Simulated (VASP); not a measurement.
**GaP: energy against strain**

GaP (zinc blende, F-43m, 20.180 Å³/atom and stress up to 0.24 GPa in the relaxed cell, cube axes along x, y and z) under a strain ε along a cube axis (axis z), the other axes held. r2SCAN in VASP (plane waves, PAW), 480 eV, 10×10×10 Γ-centred mesh, Gaussian smearing 0.05 eV; ions are relaxed, or left where forces stay under 0.02 eV/Å, within the symmetry of each cell.

Here s stands for strain and y for E less E0.

| strain (%) | E less E0 (meV/atom) |
|---|---|
| -1.50 | 2.54 |
| -1.00 | 1.23 |
| -0.50 | 0.38 |
| 0.00 | 0.00 |
| 0.50 | 0.07 |
| 1.00 | 0.60 |
| 1.50 | 1.58 |
| 3.00 | ? |

Fit y of the 7 rows that show it with a parabola. Least squares gives y = -0.002 - 0.3179·s + 0.9167·s². Residuals (row less fit): 0.003, -0.003, -0.006, 0.002, 0.002, 0.003, -0.004; standard error 0.005 (degrees of freedom: 4). Twice the quadratic coefficient over the volume, 2 × 0.9167 meV × 10⁴ × 0.1602 / 20.180 Å³, is the elastic constant C11 = 145.6 ± 0.3 GPa (± standard error of the fit, which holds the terms cut off).

Question: Estimate the missing y (s = 3.00); what did the run itself give?

Answer: y = -0.002 - 0.3179 × 3.0 + 0.9167 × 3.0² = 7.295 meV/atom. The calculation gives 7.07 meV/atom, 0.225 meV/atom below the prediction (3.2 % of the range of y in the table). The row lies outside the fitted rows, so this is an extrapolation. The scatter of the fitted rows lies at the last printed digit.

A polynomial of degree 3 through the 12 other runs of the series gives 7.11 there, so most of the miss is curvature that the fit leaves out. Rows are the converged runs of the series near zero and its far end; series whose fitted rows scatter by over a few per cent of the range, as at a crossing or softening among them, aren't shown in this form, nor equations of state whose B0' disagrees with the runs' pressures. Most that stay on the fit to the last digits aren't either.
